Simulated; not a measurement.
**PdIn: energy against volume**

PdIn (CsCl type, Pm-3m, 18.071 Å³/atom at rest, cube axes along x, y and z) under an equal strain ε along all three axes. PBE in a plane-wave DFT program (PAW, default set), 420 eV, 17×17×17 Γ-centred mesh, Fermi-Dirac smearing 0.10 eV; ions are relaxed within the symmetry of each cell.

Here V stands for volume and E for E less E0.

| volume (Å³/atom) | E less E0 (meV/atom) | pressure (GPa) |
|---|---|---|
| 16.493 | ? | ? |
| 17.009 | 23.96 | 7.97 |
| 17.270 | 13.00 | 5.70 |
| 17.535 | 5.52 | 3.62 |
| 17.802 | 1.27 | 1.73 |
| 18.071 | 0.00 | 0.00 |
| 18.344 | 1.50 | -1.58 |
| 18.619 | 5.57 | -3.01 |
| 18.897 | 12.02 | -4.32 |
| 19.178 | 20.69 | -5.51 |

Task: Fit E against V with the third-order Birch-Murnaghan form, a cubic in V^(-2/3), and predict the withheld value at V = 16.493.

Result: With u = V^(-2/3) - 0.145, the rows have u = 0.006198, 0.004671, 0.003159, 0.001674, 0.000215, -0.001229, -0.002648, -0.004048, -0.005428. Least squares gives E = 0.047 - 385.3·u + 655088·u² + 4725400·u³. Residuals (row less fit): 0.011, -0.022, 0.004, 0.010, 0.006, -0.001, -0.003, -0.008, 0.006; standard error 0.013 (degrees of freedom: 5). Its minimum lies at u = 0.000293, so V0 = (0.145293)^(-3/2) = 18.06. There d²E/du² = 1318000 and d³E/du³ = 2.835e7, so B0 = (4/9) × 18.06^(-7/3) × 1318000 × 0.160218 = 110 GPa (the last factor turns the table's units into GPa). At the withheld row, u = 0.009336, so E = 0.047 - 385.3 × 0.009336 + 655088 × 0.009336² + 4725400 × 0.009336³ = 57.393 meV/atom. The calculation gives 57.33 meV/atom, 0.063 meV/atom below the prediction (0.1 % of the calculated value). The row lies outside the fitted rows, so this is an extrapolation. From the scatter of the fitted rows alone, a prediction at this place has a standard error of 0.062 meV/atom, so the miss is 1.0 times that.

In a metal these values are sensitive to mesh and smearing; energies are taken to zero smearing, stresses follow the free energy. Other structures, which can take over under pressure, weren't tried. Rows are the converged runs of the series near zero and its far end; series whose fitted rows scatter by over a few per cent of the range, as at a crossing or softening among them, aren't shown in this form.
